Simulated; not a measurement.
Seebeck coefficient (μV/K, mean over directions) of n-type 2H-SiC (wurtzite, P6_3mc) against carrier density, the program with r2SCAN with spin-orbit coupling, rigid bands. Computed gap 2.65 eV; densities at which minority carriers matter at this gap, or further valleys turn the trend, are left out. Conductivity mass 0.36 mₑ (harmonic mean over directions), N_c = 1.1e19 cm⁻³ at 300 K.

```tsv
electron density	300 K	500 K	800 K
1e16 cm⁻³	-819	-885	-947
1e17 cm⁻³	-621	-687	-749
1e18 cm⁻³	-423	-489	-551
3e18 cm⁻³	-329	-395	-456
1e19 cm⁻³	-230	(withheld)	(withheld)
3e19 cm⁻³	-148	-205	(withheld)
1e20 cm⁻³	-78	-120	-169
3e20 cm⁻³	-39	-64	-101
1e21 cm⁻³	-27	-46	-77
```

Q: What belongs in the gaps?

A: 
- 1e19 cm⁻³, 500 K: -293
- 1e19 cm⁻³, 800 K: -354
- 3e19 cm⁻³, 800 K: -262

Rigid bands with a gap fixed in temperature, one relaxation time for all states, no polarons or phonon drag, and whether or not such doping can be reached.
